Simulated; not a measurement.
## How the bulk modulus B0 of AlIr (model structure, Cmcm, No. 63, 4 atoms in the cell) moves with the method

No measured value is used here.

```tsv
level (code)	value (GPa)	cell (Å³/atom)
LDA	218	14.13
PBEsol	208	14.41
```

Density-functional levels without +SOC have no spin–orbit coupling. LDA, PBEsol: the run has no spin polarisation, so it can have missed a magnetic state. LDA, PBEsol: the bulk modulus is −V dP/dV from two relaxed cells at ±2 % in volume. Each level is taken at its own relaxed cell. The program's density-functional and Hartree–Fock values are scalar-relativistic unless marked +SOC, with PAW data made under PBE.

A model structure was made by putting elements into a prototype or built by hand; it is no filed structure, need not be a known phase, and can be a saddle point held by its symmetry.

The program is a first-principles code.
